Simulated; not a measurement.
Consider a periodic stack without vacuum, fcc Al (1 1 1) on beta Si3N4 (0 0 1), 3 O added to 7 surface sites at each interface (film strained to the substrate, started from cuts of the bulks and a machine-learned relaxation): substrate slab Si30N40, film Al28O6, surface cells [[0, 1], [-1, 0]] and [[1, -3], [3, -2]], film strained by +1.3 and +1.3 %, outermost planes NSi/NSi and Al/Al as cut, which need not be the usual terminations and can put a slab off its formula. Its start:

```xyz
104
Lattice="7.6637 0.0000 -0.0009 3.8319 6.6370 0.0301 1.9133 -3.1972 26.5830" Properties=species:S:1:pos:R:3 pbc="T T T"
Si     3.5954     3.9199     2.2987
Si     6.0049     5.1636     0.9186
Si     2.3715     1.1750     2.2649
Si     7.7838     2.6951     0.9186
Si     8.9996     5.4078     0.9538
Si     5.3863     1.4756     2.2692
N      3.7952     2.1919     2.1602
N      7.5796     4.4292     0.7959
N      5.1893     4.6370     2.3534
N      2.2135     0.2193     0.8065
N      8.6418     2.2316     2.3564
N      6.3147     1.8269     0.8240
N      2.7733     4.5086     0.8794
N      5.1606    -0.2543     2.3464
Si     3.6115     3.9081     5.2420
Si     6.0264     5.1279     3.8161
Si     2.3679     1.1655     5.2289
Si     7.7777     2.6684     3.8159
Si     9.0264     5.4038     3.8305
Si     5.3691     1.4569     5.2311
N      3.7848     2.1772     5.1744
N      7.6061     4.3999     3.7636
N      5.1833     4.6586     5.2516
N      2.3384     0.2271     3.7404
N      8.5988     2.1560     5.2493
N      6.2084     1.9137     3.7529
N     10.4582     4.4114     3.7712
N      5.2235    -0.2781     5.2405
Si     3.6140     3.8873     8.1453
Si     6.0310     5.1005     6.7194
Si     2.3676     1.1459     8.1453
Si     7.7834     2.6490     6.7204
Si     9.0271     5.3913     6.7306
Si     5.3669     1.4390     8.1467
N      3.7831     2.1570     8.1448
N      7.6132     4.3799     6.7123
N      5.1895     4.6296     8.1679
N      2.3467     0.1996     6.6763
N      8.6007     2.1401     8.1707
N      6.2063     1.9077     6.6883
N     10.4561     4.3952     6.6944
N      5.2193    -0.2970     8.1606
Si    11.2838     3.8568    11.0302
Si     6.0319     5.0783     9.6262
Si     2.3535     1.1249    11.0572
Si     7.7865     2.6260     9.6388
Si     5.1978    -1.2645     9.6121
Si     5.3722     1.4089    11.0553
N      3.7845     2.1255    11.1027
N      7.6155     4.3602     9.6794
N      5.1866     4.6131    11.0873
N      2.3405     0.1777     9.6005
N      8.5895     2.1173    11.1046
N      6.2090     1.8811     9.6123
N     10.4587     4.3776     9.6050
N      5.2379    -0.3296    11.1024
Si    11.2745     3.7393    13.8644
Si     2.1899    -1.5934    12.5334
Si     9.9538     1.1341    13.9430
Si     7.8166     2.5983    12.6299
Si     5.1966    -1.2966    12.5693
Si     5.3955     1.3567    13.9356
N      3.8048     2.0384    14.1157
N      7.6074     4.3477    12.6876
N      5.0724     4.5982    13.9455
N      2.3964     0.1382    12.5085
N      8.5916     2.0535    14.0364
N      6.1943     1.9125    12.5145
N     10.4130     4.2834    12.4847
N      5.4145    -0.3470    14.0376
Al     7.9979     0.5306    17.4617
Al     5.5909     1.9709    17.1095
Al     9.9003     3.0047    17.1905
Al     7.4766     4.4279    17.5413
Al    13.0129     5.1424    15.7002
Al     5.8300    -0.5834    15.8732
Al     3.1166     0.3808    17.6306
Al     2.2962    -2.0194    19.8131
Al     7.2860    -1.1737    19.6171
Al     4.5587    -0.3298    19.7791
Al     9.3675     0.7490    19.9499
Al     6.6722     1.6779    19.6474
Al    11.6300     2.5807    19.4070
Al     8.8020     3.5214    19.7465
Al     8.2737     2.0167    22.1329
Al     5.6204     2.8945    21.8830
Al    10.5765     3.8018    21.7802
Al     4.0158    -1.8388    22.1465
Al     8.8616    -0.9886    22.1146
Al     6.2566     0.0496    21.8916
Al    11.2161     1.0863    21.9310
Al    10.5297    -0.2492    24.2002
Al     7.8677     0.4311    24.2905
Al     5.1620     1.5844    25.6600
Al    10.0692     2.5675    24.2020
Al     7.3012     4.0989    25.6270
Al     8.3803    -1.9034    25.5545
Al     5.4675    -1.3421    24.4301
O      7.6075    -0.7882    16.1585
O      8.9836     4.4590    16.4221
O      6.0937     3.7319    16.5136
O      6.7390    -2.5149    25.1501
O      5.6850     3.2807    25.5103
O      6.1932     0.2477    25.1397
```

The start was prepared with a machine-learned potential, and the result is one local minimum, with the in-plane cell held and forces under 0.04 eV/Å; the film can end far from its bulk form.

Calculation: PBE (plane waves to 420 eV, PAW). No spin–orbit coupling; the runs are not spin-polarised; PBE gaps are too small against experiment. Its k-point mesh 4×4×1, Fermi–Dirac width 0.05 eV.

Problem. Predict the relaxed interface.

Solution. 
```
Item                                                                                        Value
--------------------------------------------------------------------------------  ---------------
interface area                                                                            50.9 Å²
period                                                                                    26.16 Å
gaps between the outermost planes at the two interfaces                           1.20 and 1.46 Å
Al–Si contacts across the interfaces within 1.22 times the sum of covalent radii   7, mean 2.59 Å
Al–N contacts across the interfaces within 1.22 times the sum of covalent radii    6, mean 1.87 Å
```
